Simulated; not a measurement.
The reference is AlNi in the CsCl type structure (space group Pm-3m, No. 221; a = 2.8935 Å; not spin-polarised; relaxed with 0.1 eV smearing). Axes: x, y, z lie along the cube axes.

Calculations: PBE (PAW; 420 eV plane waves; spin-orbit coupling left out).

One thing is altered: biaxial strain +2.60 %, plane normal [111] (Cartesian); in-plane vectors clamped, the third vector and the atoms free.

Task: Estimate the effect on the ratio −ε⊥/ε∥.

Result: The ratio −ε⊥/ε∥ amounts to 0.45.

Task: How does this affect the in-plane stress?

Result: The mean in-plane stress (compression positive) is -8.3 GPa.

No symmetry-breaking start was tried, so stability is untested. Starting moments died away, wholly or in part, for the base; another magnetic solution may exist. The final runs are not spin-polarised.
